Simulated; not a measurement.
Results of rVV10 (plane waves, PAW) for CsCl-type ZrRu.

Settings: plane-wave cutoff 500 eV, no spin polarisation, scalar-relativistic PAW data made under PBE.

Computed at the level's own relaxed cell.

**Question.** Estimate the equilibrium volume per atom and lattice constant a that the calculation returns.

**Answer.** 
- equilibrium volume per atom = 17.83 Å³/atom
- lattice constant a = 3.292 Å
